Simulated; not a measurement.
Electronic density of states of amorphous Ge₁₉Se₃₈Cu, density 4.61 g/cm³, on a 2×2×2 Γ-centred mesh with a Gaussian width of 0.1 eV; energies count from the Fermi level. Cell and mesh are small, so fine structure isn't converged. Calculation: PBE-D3(BJ), scalar-relativistic without spin-orbit coupling, PAW (unnamed code default set, large-core Se) (plane waves to 420 eV). Sampling: a 2×2×2 Γ-centred mesh; Fermi-Dirac width 0.05 eV; collinear spin, started from a total moment of 1 μB (the moments died out). The levels at the Fermi energy are partly filled. A closed spacing in one fast-quenched cell at PBE doesn't show the material to be a metal.

Preparation: random packing, a CHGNet melt and quench, and a DFT relaxation. The hot cell started wider than the set density and was brought back towards it in steps. It is the lowest in DFT energy of 3 quenches. It is a model cell: composition and starting density were chosen by hand, and all elements were melted together. The geometry includes D3(BJ) dispersion. Its density started from a set value of 4.28 and ended at 4.61 g/cm³. The quench (nominally 60 K/ps over its main leg) was far faster than any real one, so the model tends to hold more defects than a real film. A cell of this size samples the disorder only roughly. Volume and shape were free in the relaxation. On a 2×2×2 Γ-centred mesh force components of up to 0.16 eV/Å stay, since the relaxation ran on one k-point at (1/4, 1/4, 1/4).

```json
[
 {"E - EF (eV)": "-12.00", "states/(eV atom)": "0.14"},
 {"E - EF (eV)": "-11.90", "states/(eV atom)": "0.30"},
 {"E - EF (eV)": "-11.80", "states/(eV atom)": "0.39"},
 {"E - EF (eV)": "-11.70", "states/(eV atom)": "0.19"},
 {"E - EF (eV)": "-11.60", "states/(eV atom)": "0.03"},
 {"E - EF (eV)": "-11.50", "states/(eV atom)": "0.00"},
 {"E - EF (eV)": "-11.40", "states/(eV atom)": "0.00"},
 {"E - EF (eV)": "-11.30", "states/(eV atom)": "0.00"},
 {"E - EF (eV)": "-11.20", "states/(eV atom)": "0.01"},
 {"E - EF (eV)": "-11.10", "states/(eV atom)": "0.08"},
 {"E - EF (eV)": "-11.00", "states/(eV atom)": "0.17"},
 {"E - EF (eV)": "-10.90", "states/(eV atom)": "0.07"},
 {"E - EF (eV)": "-10.80", "states/(eV atom)": "0.01"},
 {"E - EF (eV)": "-10.70", "states/(eV atom)": "0.00"},
 {"E - EF (eV)": "-10.60", "states/(eV atom)": "0.00"},
 {"E - EF (eV)": "-10.50", "states/(eV atom)": "0.00"},
 {"E - EF (eV)": "-10.40", "states/(eV atom)": "0.00"},
 {"E - EF (eV)": "-10.30", "states/(eV atom)": "0.00"},
 {"E - EF (eV)": "-10.20", "states/(eV atom)": "0.00"},
 {"E - EF (eV)": "-10.10", "states/(eV atom)": "0.00"},
 {"E - EF (eV)": "-10.00", "states/(eV atom)": "0.00"},
 {"E - EF (eV)": "-9.90", "states/(eV atom)": "0.00"},
 {"E - EF (eV)": "-9.80", "states/(eV atom)": "0.00"},
 {"E - EF (eV)": "-9.70", "states/(eV atom)": "0.00"},
 {"E - EF (eV)": "-9.60", "states/(eV atom)": "0.00"},
 {"E - EF (eV)": "-9.50", "states/(eV atom)": "0.00"},
 {"E - EF (eV)": "-9.40", "states/(eV atom)": "0.00"},
 {"E - EF (eV)": "-9.30", "states/(eV atom)": "0.00"},
 {"E - EF (eV)": "-9.20", "states/(eV atom)": "0.00"},
 {"E - EF (eV)": "-9.10", "states/(eV atom)": "0.00"},
 {"E - EF (eV)": "-9.00", "states/(eV atom)": "0.02"},
 {"E - EF (eV)": "-8.90", "states/(eV atom)": "0.12"},
 {"E - EF (eV)": "-8.80", "states/(eV atom)": "0.26"},
 {"E - EF (eV)": "-8.70", "states/(eV atom)": "0.29"},
 {"E - EF (eV)": "-8.60", "states/(eV atom)": "0.28"},
 {"E - EF (eV)": "-8.50", "states/(eV atom)": "0.28"},
 {"E - EF (eV)": "-8.40", "states/(eV atom)": "0.26"},
 {"E - EF (eV)": "-8.30", "states/(eV atom)": "0.29"},
 {"E - EF (eV)": "-8.20", "states/(eV atom)": "0.36"},
 {"E - EF (eV)": "-8.10", "states/(eV atom)": "0.36"},
 {"E - EF (eV)": "-8.00", "states/(eV atom)": "0.30"},
 {"E - EF (eV)": "-7.90", "states/(eV atom)": "0.26"},
 {"E - EF (eV)": "-7.80", "states/(eV atom)": "0.32"},
 {"E - EF (eV)": "-7.70", "states/(eV atom)": "0.44"},
 {"E - EF (eV)": "-7.60", "states/(eV atom)": "0.43"},
 {"E - EF (eV)": "-7.50", "states/(eV atom)": "0.35"},
 {"E - EF (eV)": "-7.40", "states/(eV atom)": "0.34"},
 {"E - EF (eV)": "-7.30", "states/(eV atom)": "0.31"},
 {"E - EF (eV)": "-7.20", "states/(eV atom)": "0.29"},
 {"E - EF (eV)": "-7.10", "states/(eV atom)": "0.22"},
 {"E - EF (eV)": "-7.00", "states/(eV atom)": "0.23"},
 {"E - EF (eV)": "-6.90", "states/(eV atom)": "0.30"},
 {"E - EF (eV)": "-6.80", "states/(eV atom)": "0.20"},
 {"E - EF (eV)": "-6.70", "states/(eV atom)": "0.05"},
 {"E - EF (eV)": "-6.60", "states/(eV atom)": "0.00"},
 {"E - EF (eV)": "-6.50", "states/(eV atom)": "0.00"},
 {"E - EF (eV)": "-6.40", "states/(eV atom)": "0.00"},
 {"E - EF (eV)": "-6.30", "states/(eV atom)": "0.00"},
 {"E - EF (eV)": "-6.20", "states/(eV atom)": "0.00"},
 {"E - EF (eV)": "-6.10", "states/(eV atom)": "0.00"},
 {"E - EF (eV)": "-6.00", "states/(eV atom)": "0.00"},
 {"E - EF (eV)": "-5.90", "states/(eV atom)": "0.00"},
 {"E - EF (eV)": "-5.80", "states/(eV atom)": "0.00"},
 {"E - EF (eV)": "-5.70", "states/(eV atom)": "0.00"},
 {"E - EF (eV)": "-5.60", "states/(eV atom)": "0.00"},
 {"E - EF (eV)": "-5.50", "states/(eV atom)": "0.00"},
 {"E - EF (eV)": "-5.40", "states/(eV atom)": "0.02"},
 {"E - EF (eV)": "-5.30", "states/(eV atom)": "0.14"},
 {"E - EF (eV)": "-5.20", "states/(eV atom)": "0.31"},
 {"E - EF (eV)": "-5.10", "states/(eV atom)": "0.37"},
 {"E - EF (eV)": "-5.00", "states/(eV atom)": "0.44"},
 {"E - EF (eV)": "-4.90", "states/(eV atom)": "0.59"},
 {"E - EF (eV)": "-4.80", "states/(eV atom)": "0.62"},
 {"E - EF (eV)": "-4.70", "states/(eV atom)": "0.58"},
 {"E - EF (eV)": "-4.60", "states/(eV atom)": "0.60"},
 {"E - EF (eV)": "-4.50", "states/(eV atom)": "0.59"},
 {"E - EF (eV)": "-4.40", "states/(eV atom)": "0.61"},
 {"E - EF (eV)": "-4.30", "states/(eV atom)": "0.62"},
 {"E - EF (eV)": "-4.20", "states/(eV atom)": "0.63"},
 {"E - EF (eV)": "-4.10", "states/(eV atom)": "0.66"},
 {"E - EF (eV)": "-4.00", "states/(eV atom)": "0.62"},
 {"E - EF (eV)": "-3.90", "states/(eV atom)": "0.59"},
 {"E - EF (eV)": "-3.80", "states/(eV atom)": "0.60"},
 {"E - EF (eV)": "-3.70", "states/(eV atom)": "0.66"},
 {"E - EF (eV)": "-3.60", "states/(eV atom)": "0.67"},
 {"E - EF (eV)": "-3.50", "states/(eV atom)": "0.64"},
 {"E - EF (eV)": "-3.40", "states/(eV atom)": "0.63"},
 {"E - EF (eV)": "-3.30", "states/(eV atom)": "0.69"},
 {"E - EF (eV)": "-3.20", "states/(eV atom)": "0.73"},
 {"E - EF (eV)": "-3.10", "states/(eV atom)": "0.68"},
 {"E - EF (eV)": "-3.00", "states/(eV atom)": "0.70"},
 {"E - EF (eV)": "-2.90", "states/(eV atom)": "0.73"},
 {"E - EF (eV)": "-2.80", "states/(eV atom)": "0.73"},
 {"E - EF (eV)": "-2.70", "states/(eV atom)": "0.71"},
 {"E - EF (eV)": "-2.60", "states/(eV atom)": "0.73"},
 {"E - EF (eV)": "-2.50", "states/(eV atom)": "0.74"},
 {"E - EF (eV)": "-2.40", "states/(eV atom)": "0.78"},
 {"E - EF (eV)": "-2.30", "states/(eV atom)": "0.72"},
 {"E - EF (eV)": "-2.20", "states/(eV atom)": "0.74"},
 {"E - EF (eV)": "-2.10", "states/(eV atom)": "0.82"},
 {"E - EF (eV)": "-2.00", "states/(eV atom)": "0.92"},
 {"E - EF (eV)": "-1.90", "states/(eV atom)": "0.87"},
 {"E - EF (eV)": "-1.80", "states/(eV atom)": "0.77"},
 {"E - EF (eV)": "-1.70", "states/(eV atom)": "0.73"},
 {"E - EF (eV)": "-1.60", "states/(eV atom)": "0.74"},
 {"E - EF (eV)": "-1.50", "states/(eV atom)": "0.81"},
 {"E - EF (eV)": "-1.40", "states/(eV atom)": "0.85"},
 {"E - EF (eV)": "-1.30", "states/(eV atom)": "0.84"},
 {"E - EF (eV)": "-1.20", "states/(eV atom)": "0.80"},
 {"E - EF (eV)": "-1.10", "states/(eV atom)": "0.82"},
 {"E - EF (eV)": "-1.00", "states/(eV atom)": "0.84"},
 {"E - EF (eV)": "-0.90", "states/(eV atom)": "0.80"},
 {"E - EF (eV)": "-0.80", "states/(eV atom)": "0.79"},
 {"E - EF (eV)": "-0.70", "states/(eV atom)": "0.71"},
 {"E - EF (eV)": "-0.60", "states/(eV atom)": "0.62"},
 {"E - EF (eV)": "-0.50", "states/(eV atom)": "0.56"},
 {"E - EF (eV)": "-0.40", "states/(eV atom)": "0.48"},
 {"E - EF (eV)": "-0.30", "states/(eV atom)": "0.40"},
 {"E - EF (eV)": "-0.20", "states/(eV atom)": "0.31"},
 {"E - EF (eV)": "-0.10", "states/(eV atom)": "0.24"},
 {"E - EF (eV)": "0.00", "states/(eV atom)": "0.14"},
 {"E - EF (eV)": "0.10", "states/(eV atom)": "0.08"},
 {"E - EF (eV)": "0.20", "states/(eV atom)": "0.02"},
 {"E - EF (eV)": "0.30", "states/(eV atom)": "0.00"},
 {"E - EF (eV)": "0.40", "states/(eV atom)": "0.00"},
 {"E - EF (eV)": "0.50", "states/(eV atom)": "0.00"},
 {"E - EF (eV)": "0.60", "states/(eV atom)": "0.02"},
 {"E - EF (eV)": "0.70", "states/(eV atom)": "0.09"},
 {"E - EF (eV)": "0.80", "states/(eV atom)": "0.16"},
 {"E - EF (eV)": "0.90", "states/(eV atom)": "0.25"},
 {"E - EF (eV)": "1.00", "states/(eV atom)": "0.33"},
 {"E - EF (eV)": "1.10", "states/(eV atom)": "0.39"},
 {"E - EF (eV)": "1.20", "states/(eV atom)": "0.51"},
 {"E - EF (eV)": "1.30", "states/(eV atom)": "0.58"},
 {"E - EF (eV)": "1.40", "states/(eV atom)": "0.59"},
 {"E - EF (eV)": "1.50", "states/(eV atom)": "0.50"},
 {"E - EF (eV)": "1.60", "states/(eV atom)": "0.43"},
 {"E - EF (eV)": "1.70", "states/(eV atom)": "0.48"},
 {"E - EF (eV)": "1.80", "states/(eV atom)": "0.49"},
 {"E - EF (eV)": "1.90", "states/(eV atom)": "0.40"},
 {"E - EF (eV)": "2.00", "states/(eV atom)": "0.35"},
 {"E - EF (eV)": "2.10", "states/(eV atom)": "0.38"},
 {"E - EF (eV)": "2.20", "states/(eV atom)": "0.39"},
 {"E - EF (eV)": "2.30", "states/(eV atom)": "0.39"},
 {"E - EF (eV)": "2.40", "states/(eV atom)": "0.41"},
 {"E - EF (eV)": "2.50", "states/(eV atom)": "0.47"},
 {"E - EF (eV)": "2.60", "states/(eV atom)": "0.50"},
 {"E - EF (eV)": "2.70", "states/(eV atom)": "0.47"},
 {"E - EF (eV)": "2.80", "states/(eV atom)": "0.47"},
 {"E - EF (eV)": "2.90", "states/(eV atom)": "0.53"},
 {"E - EF (eV)": "3.00", "states/(eV atom)": "0.53"},
 {"E - EF (eV)": "3.10", "states/(eV atom)": "0.57"},
 {"E - EF (eV)": "3.20", "states/(eV atom)": "0.61"},
 {"E - EF (eV)": "3.30", "states/(eV atom)": "0.65"},
 {"E - EF (eV)": "3.40", "states/(eV atom)": "0.60"}
]
```
